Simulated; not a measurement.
## Bulk modulus of antifluorite Na2O at several levels of theory

No measured value is used here.

```json
[
 {"level (code)": "LDA", "value (GPa)": "57.1", "cell (Å³/atom)": "13.16"},
 {"level (code)": "PBE", "value (GPa)": "45.4", "cell (Å³/atom)": "14.56"},
 {"level (code)": "PBEsol", "value (GPa)": "?", "cell (Å³/atom)": "14.03"},
 {"level (code)": "r²SCAN", "value (GPa)": "?", "cell (Å³/atom)": "13.85"},
 {"level (code)": "B3LYP (VWN-RPA form)", "value (GPa)": "50.9", "cell (Å³/atom)": "14.08"},
 {"level (code)": "HSE06", "value (GPa)": "51.7", "cell (Å³/atom)": "13.93"},
 {"level (code)": "PBE0", "value (GPa)": "51.8", "cell (Å³/atom)": "13.92"},
 {"level (code)": "Hartree–Fock", "value (GPa)": "56.6", "cell (Å³/atom)": "13.76"}
]
```

**Question.** Fill in the missing entries.

**Answer.** 
- PBEsol, value (GPa): 48.5
- r²SCAN, value (GPa): 52.5

Each level is taken at its own relaxed cell. Cutoffs and k meshes differ between the levels. The program's density-functional and Hartree–Fock values are scalar-relativistic unless marked +SOC, with PAW data made under PBE.
